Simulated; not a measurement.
# Worked sum: surface energy of a (001) slab of hypothetical body-centred tetragonal Ru, the mean of its two faces

Consider the surface energy of the Ru(001) slab, the mean of its two faces. Reaction: 10 Ru (I4/mmm) → cell A.

A: a slab of Ru (I4/mmm) cut along (001), 10 atoms, square cell of 3.24 Å (10.5 Å²), symmetry P4/nmm, 12.0 Å thick under 16 Å of vacuum, in-plane vectors held at the crystal's; planes from bottom to top: Ru × 10; all atoms within 0.5 Å of the crystal's sites, so no reconstruction; the host is a hypothetical body-centred tetragonal crystal, ferromagnetic here with 0.57 μB an atom, not ruthenium's real hcp phase, which is non-magnetic, so this isn't the basal face of real Ru; spin state with PBE: parallel moments, net moment 3.9 μB a cell.

Setting: static, neutral cells (PAW) whose structures rest at the PBE level. The program runs with its default PAW set. A dispersion term (D3(BJ), or D4 for r2SCAN) was computed beside these levels and is taken off wherever the name lacks it. Spin states are those reached from the starting moments, not proven ground states.

Total energies of the cells in eV, at zero smearing width. They compare only within one column; the weights balance every element.

```tsv
cell	atoms	weight	PBE
A: Ru(001) slab	10	+1	-58778.48996
Ru (I4/mmm)	1	−10	-5878.16675
```

PBE: (-58778.48996) − 10 × (-5878.16675) = 3.1775 eV; dividing by 2 × 10.486 Å² and converting at 16.022 J/m² per eV/Å² gives 2.43 J/m².
